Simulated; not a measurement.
Input and output of a self-consistent single point for Ge₂W (P1, 3 atoms in the cell) (unnamed code).

Computed with LDA (PW92) with spin-orbit coupling, PAW files made with PBE (plane waves; the unnamed code).

```
Ge2W
1.0
   -1.66229     1.66229     4.08880
    1.66229    -1.66229     4.08880
    1.66229     1.66229    -4.08880
Ge W
2 1
Cartesian
  0.04533   0.12200   2.71606
  0.04023  -0.11072   5.41593
 -0.08556  -0.01128   0.04561
```

Reference input (self-consistent single point, DFT, LDA (PW92), plane waves, PAW files made with PBE): basis.ecutwfc = 420 eV; kpoints.mp_grid.grid = 6 6 7; hamiltonian.xc = lda; hamiltonian.pseudopotentials = {kind: paw} (an earlier, softer set of the program's PAW files); scf.occupations.method = gaussian; scf.occupations.width = 0.05 eV. This run's input differs from it in these lines:

Unnamed-code input:
```diff
@@ -15,3 +15,6 @@
   xc: lda
-  pseudopotentials: { paw: { folder: ./paw }, kind: paw }
+  pseudopotentials: { paw: { folder: ./paw }, kind: paw_fr }
+magnetization:
+  noncollinear: true
+  spin_orbit: true
 scf:
```

Output (repeated stretches shortened):

```
SCF iter   1: F=—  HF=-18586.254311 eV  |F-HF|=—  |Δ(HF+E_count)|=         —  Δρ=5.35e-2  dr2=1.68e0  dr2_m=0.00e0 (ungated)  ethr=3.10e-3  |M|=0.00e0 ∫|m|=0.00e0 μB  |m|>n=0.0e0 m-floor=0.0e0 τ_xc=0.0e0  β_m=0.30  ⟨swp⟩=6.3  Hψ=30640  notcnv=0  defer=20
all-band conjugate gradients solve this SCF's bands
preconditioner: auto → Kerker (q_TF=auto, 2.695 Å⁻¹)
spin=Noncollinear: Kerker preconditioning applied to the charge; magnetization (m_x, m_y, m_z) channels mix plain (no charge-response kernel on spin).
   [... lines left out ...]
SCF iter   8: F=—  HF=-18585.821925 eV  |F-HF|=—  |Δ(HF+E_count)|=   4.86e-7  Δρ=1.32e-5  dr2=1.55e-7  dr2_m=0.00e0 (ungated)  ethr=4.49e-9  |M|=0.00e0 ∫|m|=0.00e0 μB  |m|>n=0.0e0 m-floor=0.0e0 τ_xc=0.0e0  β_m=0.97  ⟨swp⟩=2.4  Hψ=9640  notcnv=0  defer=458
SCF iter   9: F=-18585.821925 eV  HF=-18585.821925 eV  |F-HF|=1.09e-8  |Δ(HF+E_count)|=   2.97e-8  Δρ=3.38e-6  dr2=4.53e-9  dr2_m=0.00e0 (ungated)  ethr=2.38e-10  |M|=0.00e0 ∫|m|=0.00e0 μB  |m|>n=0.0e0 m-floor=0.0e0 τ_xc=0.0e0  ⟨swp⟩=9.3  Hψ=23670  notcnv=0
SCF 1 converged in 9 iterations: F = -18585.821925 eV  dr2 = 4.53e-9
Magnetization: |M| = 0.0000 μB,  M = (+0.0000, +0.0000, +0.0000) μB
Absolute magnetization: 0.0000 μB (∫|m|)
  site 0: m = (+0.0000, +0.0000, +0.0000) μB, |m| = 0.0000 μB  (R = 1.07 Å)
  site 1: m = (+0.0000, +0.0000, +0.0000) μB, |m| = 0.0000 μB  (R = 1.05 Å)
  site 2: m = (+0.0000, +0.0000, +0.0000) μB, |m| = 0.0000 μB  (R = 1.05 Å)
Free energy (F): -18585.821925 eV
Internal energy: -18585.820726 eV  (E = F + TS)
E sigma→0 (E₀):  -18585.821325 eV
Entropy (-TS):   -0.001199 eV (-0.400 meV/atom)
Fermi energy:    17.361025 eV
--- Forces (eV/Å), atoms counted from 1 ---
  atom   1  Ge    -0.37940687    -1.07674808     0.73175358
  atom   2  Ge    -0.56349417     1.19573157    -0.15162691
  atom   3  W      0.94287792    -0.11898868    -0.58012002
--- Stress (GPa, compression-positive) ---
       -2.996138      -0.004474      -0.878996
       -0.004474      -3.443117       0.066846
       -0.878996       0.066845      -2.841786
  P = ⅓ Tr σ = -3.0937 GPa (-30.937 kbar)
  The stress holds the Pulay correction. Without it, at fixed plane waves, as pw.x and ABINIT print it: P = -3.1856 GPa
```

The run converged in 9 iterations. Against the reference run the pressure goes from -3.26 to -3.09 GPa and the largest force hardly changes (1.364 to 1.356 eV/Å).

The starting cell comes from a database of computed structures (which also holds hypothetical and non-ambient phases and stackings), without a prior relaxation at this level. Its atoms were displaced at random from the sites of space group no. 139. With a pressure of about -3 GPa the cell is away from its equilibrium volume at this level. Forces in this geometry exceed 1 eV/Å. The unnamed code's pressure includes its estimate of the finite-basis (Pulay) stress.

Cost on one core of a shared machine: roughly 2 min.
